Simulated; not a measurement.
## Input and output of a self-consistent single point for a (110) slab of CsI (cut from a parent of space group no. 221; 6 atoms in the cell) (unnamed code)

Method of the run: PBEsol, default PAW files made with PBE (plane waves; the unnamed code).

Input:

Unnamed-code input:
```yaml
# CsI
crystal:
  lattice:
    - [4.556290, 0.000000, 0.000000]
    - [0.000000, 6.443567, 0.000000]
    - [0.000000, 0.000000, 20.443484]
  atoms:
    - { symbol: Cs, position: [0.000000, 0.500000, 0.342407] }
    - { symbol: I, position: [0.500000, 0.000000, 0.342407] }
    - { symbol: Cs, position: [0.000000, 0.000000, 0.499998] }
    - { symbol: I, position: [0.500000, 0.500000, 0.499998] }
    - { symbol: Cs, position: [0.000000, 0.500000, 0.657593] }
    - { symbol: I, position: [0.500000, 0.000000, 0.657593] }
basis:
  ecutwfc: 420.0
kpoints:
  mp_grid: { grid: [4, 3, 1] }
hamiltonian:
  xc: pbesol
  pseudopotentials: { kind: paw }
scf:
  occupations: { method: fermi_dirac, width: 0.01 }
output:
  forces: true
  eigenvalues: true
  stress: true
```

Log, with long lists cut:

```
WARN the atoms were moved onto the symmetric positions of the space group found under crystal.symmetry.tolerance 1.0e-5 (fractional …
WARN dft: RAYON_NUM_THREADS=1 ignored (pool sized by the plan → 1); use --threads N
Pseudopotentials: kind: paw
Pseudopotential: Cs, paw, valence charge 9
Pseudopotential: I, paw, valence charge 17
Crystal: 6 atoms, lattice volume = 600.195 Å³
Basis set: ecut = 420 eV, 11747 PW (Γ), exchange–correlation on 64×90×288 points (8 copies of the dense FFT grid, shifted against one another)
Bands: 47, of which v1, the nominal top of the filled ones, is band 39 counted from 1 (38 counted from 0)
Symmetry: 8 space group operations
Space group: Pmmm (ITA 47), of the structure as read, at distance tolerance 8.4e-5 Å
k-points: 6 of 12
PAW frozen core: Cs, regenerated for the run's functional, and the local potential with it
PAW frozen core: I, regenerated for the run's functional, and the local potential with it
Initial density: superposition of atomic densities (neutral atoms: chi_scale 0, normalization atom), corrected by the library's trained network
Initial wavefunctions: pseudopotential atomic-orbital guess
Eigensolver: davidson
Functional: x = pbesol(κ = 0.804, μ = 0.12345679012345678), c = pbesol(β = 0.046)
SCF iter   1: F=—  HF=-39063.003399 eV  |F-HF|=—  |Δ(HF+E_count)|=         —  Δρ=1.12e-3  dr2=1.86e-2  ethr=1.77e-3  ⟨swp⟩=13.7  Hψ=1577  notcnv=0
all-band conjugate gradients solve this SCF's bands
preconditioner: auto → Resta (q_TF=auto, 1.942 Å⁻¹)
SCF iter   2: F=—  HF=-39063.003651 eV  |F-HF|=—  |Δ(HF+E_count)|=   2.52e-4  Δρ=6.39e-4  dr2=3.26e-3  ethr=2.39e-5  ⟨swp⟩=4.8  Hψ=589  notcnv=0  defer=16
SCF iter   3: F=—  HF=-39063.005115 eV  |F-HF|=—  |Δ(HF+E_count)|=   1.46e-3  Δρ=2.04e-4  dr2=2.67e-4  ethr=4.18e-6  ⟨swp⟩=5.3  Hψ=615  notcnv=0  defer=16
SCF iter   4: F=—  HF=-39063.005265 eV  |F-HF|=—  |Δ(HF+E_count)|=   1.50e-4  Δρ=6.72e-5  dr2=3.05e-5  ethr=3.42e-7  ⟨swp⟩=3.2  Hψ=544  notcnv=0  defer=16
SCF iter   5: F=—  HF=-39063.005383 eV  |F-HF|=—  |Δ(HF+E_count)|=   1.18e-4  Δρ=1.19e-5  dr2=1.77e-6  ethr=3.91e-8  ⟨swp⟩=2.8  Hψ=440  notcnv=0  defer=16
SCF iter   6: F=—  HF=-39063.005384 eV  |F-HF|=—  |Δ(HF+E_count)|=   1.25e-6  Δρ=4.99e-6  dr2=1.90e-7  ethr=2.27e-9  ⟨swp⟩=2.0  Hψ=507  notcnv=0  defer=16
SCF iter   7: F=-39063.005384 eV  HF=-39063.005384 eV  |F-HF|=4.04e-9  |Δ(HF+E_count)|=   1.15e-7  Δρ=1.25e-6  dr2=1.24e-8  ethr=1.28e-10  ⟨swp⟩=16.2  Hψ=1446  notcnv=0
SCF 1 converged in 7 iterations: F = -39063.005384 eV  dr2 = 1.24e-8
SCF converged after 7 iterations
Free energy (F): -39063.005384 eV
Harris-Foulkes:  -39063.005384 eV  (|F-HF|=4.04e-9)
Internal energy: -39063.005384 eV  (E = F + TS)
E sigma→0 (E₀):  -39063.005384 eV
Fermi energy:    1.081960 eV
--- Per-component energies (eV) ---
  E_band       = -1672.801386
  E_kinetic    = 994.556818
  E_local      = -26544.789860  (includes V_loc(G=0)·N_el)
  E_nonlocal   = -171.395869
  E_hartree    = 13066.578538
  E_xc         = -899.956483
  E_vxc        = -764.191392  (∫ρ·V_xc dr)
  E_paw        = -29162.385296  (= ΣΔE_a)
  E_vpaw       = -1320.135012  (= ΣTr[D̂ρ^β])
  E_aug_tail   = 0.000049  (compensation charges beyond the density's cutoff)
  E_ewald      = 3652.717812
  E_core_change = 1.668906  (= ΣΔE_core)
  E_smearing   = -0.000000  (= −TS)
  E_closure    = 0.000000  (closes the sum)
  Σ components = -39063.005384   (vs F -39063.005384, Δ=0.00e0)
--- Forces (eV/Å), atoms counted from 1 ---
  atom   1  Cs     0.00000000     0.00000000     0.11247443
  atom   2  I      0.00000000     0.00000000     0.01354739
  atom   3  Cs     0.00000000     0.00000000     0.00000000
  atom   4  I      0.00000000     0.00000000     0.00000000
  atom   5  Cs     0.00000000     0.00000000    -0.11247443
  atom   6  I      0.00000000     0.00000000    -0.01354739
  max |Σ_I F_I| component: 1.73e-18 eV/Å
--- Stress (GPa, compression-positive) ---
       -0.059323       0.000000       0.000000
        0.000000      -0.744436       0.000000
        0.000000       0.000000      -0.216724
  P = ⅓ Tr σ = -0.3402 GPa (-3.402 kbar)
  The stress holds the Pulay correction. Without it, at fixed plane waves, as pw.x and ABINIT print it: P = -0.3444 GPa
--- Band table (eV; the first three rows and the last of 6) ---
  k-point 0: bands = ["-43.7418", "-43.7412", "-43.7352", "-43.7344", "-43.7327", "-43.4706", "-43.4706", "-43.4647", "-43.4647", "-43.4642", "-43.4642", "-43.4464", "-43.4464", "-43.4458", "-43.4458", "-21.4787", "-21.4778", "-21.0116", "-11.5182", [...]
  k-point 1: bands = ["-43.7418", "-43.7412", "-43.7352", "-43.7344", "-43.7327", "-43.4706", "-43.4706", "-43.4647", "-43.4647", "-43.4642", "-43.4642", "-43.4464", "-43.4464", "-43.4458", "-43.4458", "-21.4778", "-21.4773", "-21.0116", "-11.5456", [...]
  k-point 2: bands = ["-43.7418", "-43.7412", "-43.7352", "-43.7344", "-43.7326", "-43.4706", "-43.4706", "-43.4647", "-43.4647", "-43.4642", "-43.4642", "-43.4464", "-43.4464", "-43.4458", "-43.4458", "-21.4671", "-21.4663", "-20.9998", "-11.4866", [...]
  k-point 5: bands = ["-43.7419", "-43.7411", "-43.7352", "-43.7344", "-43.7326", "-43.4706", "-43.4706", "-43.4647", "-43.4647", "-43.4642", "-43.4642", "-43.4464", "-43.4464", "-43.4457", "-43.4457", "-21.4549", "-21.4546", "-20.9880", "-11.4197", [...]
```

The run converged in 7 iterations.

The starting cell has typed, rounded lattice constants, without a prior relaxation at this level. The slab is cut from that crystal, and its faces are unrelaxed. Its lattice was rescaled by up to half a per cent. Spin-orbit coupling is off. Spin polarisation is off, though cut faces can carry moments; a gap of a slab can lie between surface states.
